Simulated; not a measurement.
## Point defect Te on the Si site + Te on the Si site in silicon

Level of theory: PBE, PAW (plane waves to 420 eV). The supercell holds 64 host sites (2×2×2 repeats of the unit cell), with a 2×2×2 shifted k-point sampling for the final energies. Sites at the start: the Si site; Si 2.37 Å away. Energies of charged states are corrected for periodic images (point charge plus alignment at distant sites). Dielectric constants: PBE linear response of the host. Host gap at this level: 0.61 eV. Finite-size and sampling errors can reach tenths of an eV here. PBE underestimates the host's gap, which shifts levels and can delocalise carriers. Spin–orbit coupling is left out, which matters for these heavy elements. Each state is the lowest found from its start.

Formation energies E_f are given with the Fermi level at the valence-band maximum. Chemical conditions: host crystal and elements as references (Δμ(Si) = 0.00 eV, Δμ(Te) = 0.00 eV; Te taken from its element, since no compound that bounds it was computed at this level; only phases computed here count, gases as isolated molecules at 0 K). Reference phases: Si: silicon, Te: trigonal Te.

```
charge         moment (μB)  point group  largest move off a lattice site (Å)  image correction with alignment (eV)  E_f, host crystal and elements as references (eV)
------  ------------------  -----------  -----------------------------------  ------------------------------------  -------------------------------------------------
+2      not spin-polarised          C3v                                 1.07                                  1.21                                               2.21
+1†             fractional            –                                 0.99                                  0.49                                                  –
0†      not spin-polarised            –                                 0.95                                  0.00                                               3.13
```

† Not settled in this cell, so no level is given: charge +1: fractional moment, a level filled in part, carriers not clearly localised; charge 0: carriers not clearly localised, level within 0.1 eV of a band edge or past it.

Point groups are those of the whole cell at tolerances of 0.03 and 0.1 Å ("near" where only the looser one holds); none is given for unsettled states.

Starting moments that weren't kept: charge +1 began with 1 μB and ended with 0.5.

Flagged in the runs: a doubtful potential alignment, a strain field that reaches the edge of the cell.

All states together cost around 60 core-minutes (rough).
